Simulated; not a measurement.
Consider this model of amorphous Si20O46 on hcp Ru (0001). The frame is taken from a snapshot of dynamics held at 1485 K (mean kinetic temperature of the stretch 1501 K), run with the CHGNet potential and a short-range wall. O atoms were pushed apart under 1.9 Å during the dynamics, to hinder bonds among them. The film was packed at a set density and make-up, and crystal atoms are held in the hot stages. The stretch lasted under a few ps.

```yaml
crystal:
  lattice:
    - [8.16420, 0.00000, 0.00000]
    - [0.00000, 9.42721, 0.00000]
    - [0.00000, 0.00000, 21.21948]
  atoms:
    - { symbol: Ru, position: [0.16015, 0.11147, 0.00632] }
    - { symbol: Ru, position: [0.99895, 0.34522, 0.02117] }
    - { symbol: Ru, position: [0.18332, 0.55995, 0.00993] }
    - { symbol: Ru, position: [0.00291, 0.82025, 0.01034] }
    - { symbol: Ru, position: [0.53088, 0.03798, 0.99833] }
    - { symbol: Ru, position: [0.35220, 0.31165, 0.00771] }
    - { symbol: Ru, position: [0.49740, 0.59211, 0.01016] }
    - { symbol: Ru, position: [0.32704, 0.84482, 0.02333] }
    - { symbol: Ru, position: [0.79880, 0.06822, 0.00218] }
    - { symbol: Ru, position: [0.68895, 0.32606, 0.99855] }
    - { symbol: Ru, position: [0.83642, 0.57371, 0.01593] }
    - { symbol: Ru, position: [0.68273, 0.79516, 0.01841] }
    - { symbol: Ru, position: [0.99362, 0.14994, 0.10724] }
    - { symbol: Ru, position: [0.18063, 0.39374, 0.11504] }
    - { symbol: Ru, position: [0.00605, 0.63427, 0.10988] }
    - { symbol: Ru, position: [0.14649, 0.90549, 0.12033] }
    - { symbol: Ru, position: [0.29330, 0.11742, 0.11278] }
    - { symbol: Ru, position: [0.49600, 0.40485, 0.11238] }
    - { symbol: Ru, position: [0.33476, 0.66829, 0.11272] }
    - { symbol: Ru, position: [0.52710, 0.92386, 0.11678] }
    - { symbol: Ru, position: [0.66551, 0.17829, 0.11765] }
    - { symbol: Ru, position: [0.79742, 0.39786, 0.11592] }
    - { symbol: Ru, position: [0.63507, 0.65439, 0.12756] }
    - { symbol: Ru, position: [0.82537, 0.90979, 0.11700] }
    - { symbol: Ru, position: [0.13862, 0.08455, 0.21747] }
    - { symbol: Ru, position: [0.99730, 0.33539, 0.20839] }
    - { symbol: Ru, position: [0.15140, 0.56933, 0.21544] }
    - { symbol: Ru, position: [0.98855, 0.81787, 0.22683] }
    - { symbol: Ru, position: [0.49898, 0.08973, 0.21331] }
    - { symbol: Ru, position: [0.35075, 0.32011, 0.22891] }
    - { symbol: Ru, position: [0.50289, 0.55669, 0.21900] }
    - { symbol: Ru, position: [0.32863, 0.84727, 0.20430] }
    - { symbol: Ru, position: [0.83994, 0.06423, 0.21220] }
    - { symbol: Ru, position: [0.67957, 0.31450, 0.22876] }
    - { symbol: Ru, position: [0.83864, 0.57644, 0.22157] }
    - { symbol: Ru, position: [0.64666, 0.83885, 0.21442] }
    - { symbol: Ru, position: [0.97818, 0.19238, 0.31831] }
    - { symbol: Ru, position: [0.19137, 0.42420, 0.33748] }
    - { symbol: Ru, position: [0.01991, 0.67733, 0.32645] }
    - { symbol: Ru, position: [0.19995, 0.92645, 0.31041] }
    - { symbol: Ru, position: [0.34073, 0.18177, 0.32534] }
    - { symbol: Ru, position: [0.55585, 0.46668, 0.33011] }
    - { symbol: Ru, position: [0.34153, 0.64743, 0.30406] }
    - { symbol: Ru, position: [0.46491, 0.90260, 0.31794] }
    - { symbol: Ru, position: [0.64835, 0.17807, 0.32708] }
    - { symbol: Ru, position: [0.87403, 0.48123, 0.33959] }
    - { symbol: Ru, position: [0.68039, 0.71571, 0.31267] }
    - { symbol: Ru, position: [0.81602, 0.96031, 0.32749] }
    - { symbol: Si, position: [0.64758, 0.76082, 0.59215] }
    - { symbol: Si, position: [0.32790, 0.08048, 0.86883] }
    - { symbol: Si, position: [0.27859, 0.13198, 0.57386] }
    - { symbol: Si, position: [0.31009, 0.42612, 0.64945] }
    - { symbol: Si, position: [0.66093, 0.19878, 0.56390] }
    - { symbol: Si, position: [0.79156, 0.02919, 0.67133] }
    - { symbol: Si, position: [0.15928, 0.95322, 0.66310] }
    - { symbol: Si, position: [0.78575, 0.80123, 0.46527] }
    - { symbol: Si, position: [0.07988, 0.02649, 0.45568] }
    - { symbol: Si, position: [0.13196, 0.71885, 0.76924] }
    - { symbol: Si, position: [0.26998, 0.70392, 0.58532] }
    - { symbol: Si, position: [0.70608, 0.44719, 0.62723] }
    - { symbol: Si, position: [0.07318, 0.55225, 0.47802] }
    - { symbol: Si, position: [0.00373, 0.92688, 0.86748] }
    - { symbol: Si, position: [0.67574, 0.38148, 0.84486] }
    - { symbol: Si, position: [0.67818, 0.05740, 0.81389] }
    - { symbol: Si, position: [0.16266, 0.29742, 0.77848] }
    - { symbol: Si, position: [0.88406, 0.31974, 0.47615] }
    - { symbol: Si, position: [0.31908, 0.55127, 0.85918] }
    - { symbol: Si, position: [0.90054, 0.46154, 0.74650] }
    - { symbol: O, position: [0.05407, 0.21552, 0.94580] }
    - { symbol: O, position: [0.81019, 0.17147, 0.49842] }
    - { symbol: O, position: [0.65087, 0.23779, 0.80274] }
    - { symbol: O, position: [0.30427, 0.68703, 0.81004] }
    - { symbol: O, position: [0.28411, 0.63277, 0.92181] }
    - { symbol: O, position: [0.18681, 0.83058, 0.71398] }
    - { symbol: O, position: [0.65728, 0.75781, 0.51810] }
    - { symbol: O, position: [0.01531, 0.21229, 0.42695] }
    - { symbol: O, position: [0.01065, 0.41913, 0.52112] }
    - { symbol: O, position: [0.06398, 0.57256, 0.74504] }
    - { symbol: O, position: [0.69610, 0.90001, 0.63750] }
    - { symbol: O, position: [0.74530, 0.01131, 0.74730] }
    - { symbol: O, position: [0.67370, 0.37056, 0.55782] }
    - { symbol: O, position: [0.53836, 0.30132, 0.38548] }
    - { symbol: O, position: [0.74240, 0.61960, 0.61227] }
    - { symbol: O, position: [0.26189, 0.30074, 0.59116] }
    - { symbol: O, position: [0.23414, 0.14966, 0.81088] }
    - { symbol: O, position: [0.18584, 0.42847, 0.83209] }
    - { symbol: O, position: [0.94319, 0.91599, 0.47831] }
    - { symbol: O, position: [0.71135, 0.15989, 0.63257] }
    - { symbol: O, position: [0.99357, 0.79512, 0.81420] }
    - { symbol: O, position: [0.52256, 0.98856, 0.84589] }
    - { symbol: O, position: [0.25517, 0.33882, 0.71175] }
    - { symbol: O, position: [0.51364, 0.41896, 0.65655] }
    - { symbol: O, position: [0.16757, 0.51848, 0.41420] }
    - { symbol: O, position: [0.97742, 0.29389, 0.76418] }
    - { symbol: O, position: [0.98373, 0.02789, 0.66002] }
    - { symbol: O, position: [0.30317, 0.07269, 0.64924] }
    - { symbol: O, position: [0.87233, 0.06085, 0.85117] }
    - { symbol: O, position: [0.51156, 0.47187, 0.85038] }
    - { symbol: O, position: [0.93991, 0.82803, 0.93020] }
    - { symbol: O, position: [0.21104, 0.65389, 0.51924] }
    - { symbol: O, position: [0.24150, 0.57918, 0.63877] }
    - { symbol: O, position: [0.47566, 0.13283, 0.55149] }
    - { symbol: O, position: [0.38906, 0.18469, 0.92290] }
    - { symbol: O, position: [0.84874, 0.40884, 0.67573] }
    - { symbol: O, position: [0.15524, 0.85135, 0.59219] }
    - { symbol: O, position: [0.66617, 0.85841, 0.41267] }
    - { symbol: O, position: [0.74071, 0.49656, 0.79025] }
    - { symbol: O, position: [0.77898, 0.36490, 0.91168] }
    - { symbol: O, position: [0.21988, 0.94422, 0.41223] }
    - { symbol: O, position: [0.44345, 0.78433, 0.59070] }
    - { symbol: O, position: [0.90826, 0.63661, 0.45724] }
    - { symbol: O, position: [0.77792, 0.40490, 0.41573] }
    - { symbol: O, position: [0.14198, 0.10249, 0.52117] }
    - { symbol: O, position: [0.17206, 0.97884, 0.89958] }
```

The numbers are results of PBE, scalar-relativistic without spin-orbit coupling (plane waves to 420 eV, PAW), not measurements. Sampling: a 2×2×1 Γ-centred mesh; Fermi-Dirac width 0.1 eV; no spin polarisation.

**Question.** What static pressure (without the ions' kinetic part) does the frame have on this sampling and cutoff?

**Answer.** -0.01 GPa

**Question.** Which atoms bear the largest forces, and how large is the r.m.s. force component?

**Answer.** Si52 (6.12 eV/Å along [0.30, -0.94, -0.16]), Ru17 (6.07 eV/Å along [0.71, 0.71, 0.01]), O70 (6.04 eV/Å along [-0.68, -0.10, 0.73]), Si64 (5.27 eV/Å along [0.57, 0.82, 0.11]), Si53 (5.11 eV/Å along [-0.31, -0.28, -0.91]), Ru40 (5.06 eV/Å along [-0.94, 0.16, 0.32]), O98 (4.85 eV/Å along [-0.89, 0.31, 0.34]), Si67 (4.69 eV/Å along [0.45, -0.59, -0.67]). The r.m.s. component is 1.66 eV/Å.
